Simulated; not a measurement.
A periodic model of amorphous In₉Ga₉Zn₉O₃₇Ag₂:

```yaml
crystal:
  lattice:
    - [9.93809, 0.07619, -0.20456]
    - [0.07619, 9.09065, -0.18872]
    - [-0.20456, -0.18872, 9.33296]
  atoms:
    - { symbol: In, position: [0.03758, 0.73037, 0.10855] }
    - { symbol: In, position: [0.65781, 0.92565, 0.18712] }
    - { symbol: In, position: [0.30424, 0.42406, 0.95362] }
    - { symbol: In, position: [0.51149, 0.95629, 0.87436] }
    - { symbol: In, position: [0.75937, 0.40451, 0.66606] }
    - { symbol: In, position: [0.15258, 0.09584, 0.92259] }
    - { symbol: In, position: [0.06922, 0.81162, 0.72161] }
    - { symbol: In, position: [0.20889, 0.67832, 0.42966] }
    - { symbol: In, position: [0.40333, 0.38305, 0.49933] }
    - { symbol: Ga, position: [0.45690, 0.61641, 0.78277] }
    - { symbol: Ga, position: [0.68965, 0.26577, 0.34849] }
    - { symbol: Ga, position: [0.92126, 0.10898, 0.20931] }
    - { symbol: Ga, position: [0.42640, 0.18434, 0.15109] }
    - { symbol: Ga, position: [0.61459, 0.10771, 0.59955] }
    - { symbol: Ga, position: [0.14562, 0.40002, 0.64572] }
    - { symbol: Ga, position: [0.89069, 0.83554, 0.38633] }
    - { symbol: Ga, position: [0.72768, 0.63890, 0.97914] }
    - { symbol: Ga, position: [0.30374, 0.04255, 0.61339] }
    - { symbol: Zn, position: [0.51637, 0.80052, 0.50515] }
    - { symbol: Zn, position: [0.98275, 0.42505, 0.94468] }
    - { symbol: Zn, position: [0.67184, 0.32941, 0.01793] }
    - { symbol: Zn, position: [0.32143, 0.79418, 0.06622] }
    - { symbol: Zn, position: [0.13598, 0.36372, 0.22959] }
    - { symbol: Zn, position: [0.85006, 0.09747, 0.85558] }
    - { symbol: Zn, position: [0.96345, 0.13279, 0.55668] }
    - { symbol: Zn, position: [0.93207, 0.47220, 0.40123] }
    - { symbol: Zn, position: [0.61175, 0.58770, 0.30677] }
    - { symbol: O, position: [0.34705, 0.46547, 0.71787] }
    - { symbol: O, position: [0.45545, 0.98073, 0.10790] }
    - { symbol: O, position: [0.72077, 0.15550, 0.17484] }
    - { symbol: O, position: [0.68542, 0.52164, 0.12582] }
    - { symbol: O, position: [0.15019, 0.84830, 0.94234] }
    - { symbol: O, position: [0.20715, 0.87577, 0.56157] }
    - { symbol: O, position: [0.67650, 0.03933, 0.77407] }
    - { symbol: O, position: [0.67569, 0.79840, 0.36758] }
    - { symbol: O, position: [0.10920, 0.60468, 0.63062] }
    - { symbol: O, position: [0.99156, 0.66166, 0.33584] }
    - { symbol: O, position: [0.33413, 0.06487, 0.81224] }
    - { symbol: O, position: [0.22035, 0.79523, 0.23600] }
    - { symbol: O, position: [0.44895, 0.61093, 0.42678] }
    - { symbol: O, position: [0.40699, 0.62928, 0.97357] }
    - { symbol: O, position: [0.13474, 0.50944, 0.07668] }
    - { symbol: O, position: [0.73110, 0.45274, 0.42834] }
    - { symbol: O, position: [0.96997, 0.10766, 0.02298] }
    - { symbol: O, position: [0.57119, 0.30547, 0.62691] }
    - { symbol: O, position: [0.75561, 0.12933, 0.47971] }
    - { symbol: O, position: [0.48069, 0.29017, 0.99885] }
    - { symbol: O, position: [0.13497, 0.32836, 0.83777] }
    - { symbol: O, position: [0.90887, 0.63490, 0.93888] }
    - { symbol: O, position: [0.65545, 0.82544, 0.98401] }
    - { symbol: O, position: [0.99275, 0.02340, 0.38067] }
    - { symbol: O, position: [0.24063, 0.22436, 0.55644] }
    - { symbol: O, position: [0.01398, 0.04670, 0.74113] }
    - { symbol: O, position: [0.95798, 0.35319, 0.58636] }
    - { symbol: O, position: [0.87160, 0.88103, 0.18329] }
    - { symbol: O, position: [0.64564, 0.56700, 0.79739] }
    - { symbol: O, position: [0.21213, 0.44920, 0.40741] }
    - { symbol: O, position: [0.81292, 0.32234, 0.87469] }
    - { symbol: O, position: [0.49916, 0.27177, 0.31958] }
    - { symbol: O, position: [0.24196, 0.20956, 0.12035] }
    - { symbol: O, position: [0.95047, 0.31106, 0.25585] }
    - { symbol: O, position: [0.88871, 0.83810, 0.58437] }
    - { symbol: O, position: [0.46678, 0.01232, 0.51410] }
    - { symbol: O, position: [0.47103, 0.79552, 0.70885] }
    - { symbol: Ag, position: [0.21405, 0.03904, 0.31320] }
    - { symbol: Ag, position: [0.75104, 0.72076, 0.67815] }
```

Methods: PBE, scalar-relativistic without spin-orbit coupling; r2SCAN, scalar-relativistic without spin-orbit coupling; HSE06, scalar-relativistic without spin-orbit coupling. Neutral PBE cell, which sets geometry, pressure and energy: sampling: a 2×2×2 Γ-centred mesh; Fermi-Dirac width 0.02 eV; no spin polarisation. Exact exchange is cut at the faces of this 9 Å cell, which leaves hybrid gaps a finite-size error.

Preparation: random packing, a CHGNet melt and quench, and a DFT relaxation. O atoms were pushed apart during the dynamics, to hinder bonds among them. The hot cell started wider than the set density and was brought back towards it in steps. It is the lowest in DFT energy of 2 quenches. It is a model cell: composition and starting density were chosen by hand, and all elements were melted together. No dispersion term was used. Cooling ran many orders faster than in experiment, which tends to leave more defects and strain. A cell of this size samples the disorder only roughly. The volume was held where the preparation left it and the shape relaxed.

Problem. Give the pressure and the spacing of the highest filled and lowest empty levels.

Solution. 
The pressure on a 2×2×2 Γ-centred mesh is 34.4 kbar and the largest force and stress component on that mesh (the relaxation ran on the zone centre alone) is 0.17 eV/Å and 3.5 GPa. The level gap on a 2×2×2 Γ-centred mesh (PBE) comes out as 0.57 eV and the level gap at the zone centre (PBE) is 0.58 eV. The level gap at the zone centre (r2SCAN) is 0.98 eV and the level gap at the zone centre (HSE06) is 2.08 eV. The distance between the nearest levels spread over more than a fifth of the atoms or a third of the atoms of their main element (six at least) (PBE, zone centre) is 0.81 eV.

Problem. At PBE and the zone centre, how localised are the states just below and above the Fermi level (participation number: the atoms over which a state spreads)?

Solution. The highest filled state is spread over 5.2 atoms' worth, largest on Ag65, with weights by element (charge in smoothed Voronoi cells) O 0.57, Ag 0.36, Zn 0.04. The lowest empty state is spread over 53.9 atoms' worth, largest on Ag66, with weights by element (charge in smoothed Voronoi cells) O 0.49, In 0.18, Zn 0.13.

At PBE the levels at the filled edge of the gap are localised (band-tail or defect states).

Cut-offs for bonds: In-In 3.12 Å, In-Ga 2.90 Å, In-Zn 2.90 Å, In-O 2.76 Å, In-Ag 3.16 Å, Ga-Ga 2.68 Å, Ga-Zn 2.68 Å, Ga-O 2.54 Å, Ga-Ag 2.94 Å, Zn-Zn 2.68 Å, Zn-O 2.38 Å, Zn-Ag 2.94 Å, O-O 1.58 Å, O-Ag 2.53 Å, Ag-Ag 3.19 Å. Two cations that share two anions don't count as bonded, nor two that share one unless they lie closer than In-In 3.04 Å, In-Ga 2.82 Å, In-Zn 2.82 Å, In-Ag 3.07 Å, Ga-Ga 2.61 Å, Ga-Zn 2.61 Å, Ga-Ag 2.86 Å, Zn-Zn 2.61 Å, Zn-Ag 2.86 Å, Ag-Ag 3.10 Å.

Added carriers, by PBE, scalar-relativistic without spin-orbit coupling on the zone centre alone. Charged cells keep the cell fixed and stand in a uniform background, with no image correction, at a width of 0.01 eV; where the count is odd the moment is locked at 1 μB, unless the neutral cell bore moments. Each starts from the undistorted neutral geometry alone. PBE's self-interaction favours spread-out carriers, so it can miss traps that a hybrid finds.

Problem. What happens at PBE when the cell takes an extra electron and the atoms relax?

Solution. Relaxation lowers the charged cell by 0.02 eV. The largest moves are Ag66 0.08 Å, O60 0.06 Å, Ag65 0.05 Å, O46 0.05 Å. The level that holds the added charge spreads over 52.9 atoms' worth, most on Ag66 (weight 0.06): a carrier spread over the cell. No bond crosses its cut-off with a change of over 0.15 Å (metal-metal contacts aside). Made neutral again at that geometry, the cell lies +0.02 eV from the neutral start (a closed shell was imposed there, with levels 0.57 eV apart, so this is an upper bound).

Problem. What happens at PBE when the cell takes a hole and the atoms relax?

Solution. Relaxation lowers the charged cell by 0.17 eV. The largest moves are Ag65 0.19 Å, O60 0.14 Å, O39 0.12 Å, O46 0.12 Å. The level that was emptied spreads over 6.0 atoms' worth, most on Ag65 (weight 0.31): a localised (trapped) carrier, which neighbours of that atom can share. Bonds broken: In3-O60. Made neutral again at that geometry, the cell lies +0.32 eV from the neutral start (a closed shell was imposed there, with levels 0.11 eV apart, so this is an upper bound).
